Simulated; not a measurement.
## ZrSe2: alloy series

The parent structure is ZrSe2 in the CdI2 type structure (space group P-3m1, No. 164; layered, stacked along the Cartesian z axis).

Space group P-3m1 (No. 164); a = b = 3.735 Å, c = 6.032 Å, α = β = 90.00°, γ = 120.00°

| atom | site | symmetry | x | y | z |
|---|---|---|---|---|---|
| Zr | 1a | -3m. | 0.0000 | 0.0000 | 0.0000 |
| Se | 2d | 3m. | 0.3333 | 0.6667 | 0.2651 |

The other end (x = 1) is ZrO$_{2}$ in the CdI2 type structure (space group P-3m1, No. 164; a hypothetical phase, not in the database extracts checked; layered, stacked along the Cartesian z axis): 14.14 Å³/atom, gap 3.97 eV; this end may not be an ambient phase.

O replaces a fraction x of Se; each row is one arrangement (x, atoms in the cell, starting space group or random), fully relaxed.

Calculations: plane-wave PAW DFT at the PBE-D3(BJ) level (unnamed code 420 eV), no SOC.

Q: Only one of these has no band gap. Which?
A. x(O) = 0.25, 6 atoms, P3m1
B. x(O) = 0.5, 3 atoms, P3m1
C. x(O) = 0.25, 6 atoms, Cm
D. x(O) = 0.5, 6 atoms, C2/m

A: A, x(O) = 0.25, 6 atoms, P3m1. Computed: x(O) = 0.25, 6 atoms, P3m1: zero; x(O) = 0.5, 6 atoms, C2/m: 1.14 eV; x(O) = 0.5, 3 atoms, P3m1: 0.54 eV; x(O) = 0.25, 6 atoms, Cm: 0.23 eV

These are small ordered cells, not random alloys; other orderings at the same x differ. Whether these cells are dynamically stable was not tested. All final runs are without spin polarisation. Under x(O) = 0.5, 6 atoms, C2/m the cell changed shape so far that it is another structure. Gaps under 0.05 eV, about the width of the smearing, are given as zero. A zero or small gap of Zr2Se3O and ZrSe2 can be the functional's error rather than a property of the material.
